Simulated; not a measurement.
The reference is BaTe in the rock salt structure (space group Fm-3m, No. 225; a = 6.941 Å).

Levels (PAW): PBEsol (420 eV, no spin-orbit coupling); PBEsol+SOC (420 eV, with spin-orbit coupling).

The geometry is relaxed with PBEsol.

| Property | Value |
|---|---|
| PBEsol pressure | 0.00 GPa |
| PBEsol gap character | indirect, Γ → X |
| PBEsol valence-band top at Γ | 0.00, 0.00, 0.00 eV |

Problem. What does PBEsol+SOC give at this geometry for the pressure, gap character, valence-band top at Γ and hole mass?

Solution. The pressure hardly moves (0.00 GPa against -0.01 GPa); the gap character stays indirect, Γ → X; the valence-band top at Γ (three highest Kramers pairs, from the VBM) becomes 0.00, 0.00, -0.87 eV (PBEsol: 0.00, 0.00, 0.00 eV); the hole mass (degenerate bands, along [100]) amounts to 0.18, 1.1 mₑ (at Γ). The threefold valence maximum splits by Δso ≈ 0.87 eV.

Single points use the geometry relaxed with PBEsol. The spin-orbit shifts are approximate. With Te present, leaving out spin-orbit coupling can change the band edges. Effective masses come from finite differences of ±0.01 Å⁻¹. Whether these cells are dynamically stable was not tested.
